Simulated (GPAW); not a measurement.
**A series of runs on LuBr₃ (P6_3/mmc, 8 atoms in the cell)**

```
LuBr3
1.0
   10.06273     0.00000     0.00000
   -5.03136     8.71458     0.00000
    0.00000     0.00000     3.60459
Lu Br
2 6
Cartesian
 -0.00001   5.80972   2.70344
  5.03137   2.90486   0.90115
  0.00000   3.75729   0.90115
  5.03136   4.95729   2.70344
  6.80882   1.87864   2.70344
 -1.77745   6.83593   0.90115
  1.77745   6.83593   0.90115
  3.25391   1.87864   2.70344
```

Base run A: GPAW with LDA (Perdew-Wang 92), GPAW PAW datasets LDA (gpaw-data 1.0.1), self-consistent single point.

Its settings: mode = pw; ecut = 850 eV; xc = LDA; kpts = 2 2 5; mesh shift (steps) = 0.5 0.5 0.5; occupations.name = fermi-dirac; occupations.width = 0.02 eV; nbands = -4; convergence.bands = -2; symmetry.symmorphic = false; symmetry.tolerance = 0.0005; maxiter = 100.

The starting cell comes from a database of computed structures (which also holds hypothetical and non-ambient phases and stackings), without a prior relaxation at this level. Its lattice was rescaled by a random factor within 2.5 % of one. Spin-orbit coupling is off.

A dash stands where there is no value to compare (another energy zero or no entropy term, no result, no spin, no clean gap, or a mesh too coarse for one). 

Runs:
- B: xc: LDA → MGGA_X_R2SCAN+MGGA_C_R2SCAN; potentials: GPAW PAW datasets PBE (gpaw-data 1.0.1) [r2SCAN]
- C: xc: LDA → vdW-DF2 (libvdwxc); potentials: GPAW PAW datasets PBE (gpaw-data 1.0.1) [vdW-DF2]
- D: xc: LDA → vdW-DF-cx (libvdwxc); potentials: GPAW PAW datasets PBE (gpaw-data 1.0.1) [vdW-DF-cx]

```
run  pressure (GPa)  largest force (eV/Å)  gap on the mesh (eV)         ending
---  --------------  --------------------  --------------------  -------------
A             -0.86                 0.042                 3.225      converged
B                 –                     –                     –  not converged
C              3.87                 1.071                 3.341      converged
D              0.92                 0.347                 3.426      converged
```

Run C against A: The pressure goes from -0.86 to 3.87 GPa, the largest force goes from 0.042 to 1.071 eV/Å and the gap on the mesh goes from 3.225 to 3.341 eV.

Run D against A: The pressure goes from -0.86 to 0.92 GPa, the largest force goes from 0.042 to 0.347 eV/Å and the gap on the mesh goes from 3.225 to 3.426 eV.

Run B against A: The run ended unconverged after 100 iterations.
